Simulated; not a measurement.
Results of r²SCAN (plane waves, PAW) for BaCd2P2 (P-3m1, No. 164, 5 atoms in the cell; start mp-8279).

Numerical settings: plane-wave cutoff 560 eV, 12×12×6 k mesh (along the axes of the cell as run), Fermi–Dirac smearing 0.01 eV, scalar-relativistic PAW data made under PBE.

Cell (relaxed with PBEsol):

```yaml
crystal:
  lattice:
    - [4.36801, 0.00000, 0.00000]
    - [-2.18401, 3.78281, 0.00000]
    - [0.00000, 0.00000, 7.46771]
  atoms:
    - { symbol: Ba, position: [0.00000, 0.00000, 0.00000] }
    - { symbol: Cd, position: [0.66667, 0.33333, 0.36863] }
    - { symbol: Cd, position: [0.33333, 0.66667, 0.63137] }
    - { symbol: P, position: [0.66667, 0.33333, 0.73481] }
    - { symbol: P, position: [0.33333, 0.66667, 0.26519] }
```

Question: What does this level give for the band gap and smallest direct gap on the k points sampled?

Answer: 
- band gap = 1.21 eV
- smallest direct gap on the k points sampled = 1.36 eV

Note: cell and atoms aren't relaxed at this level (largest force component 0.02 eV/Å, pressure 2.6 GPa).

Spin–orbit coupling is not included.

Static lattice: no zero-point or thermal effects.

The result took around 90 core-seconds (rough).

A start named mp-… is a Materials Project structure, which need not be a measured phase.

The program is a first-principles code.
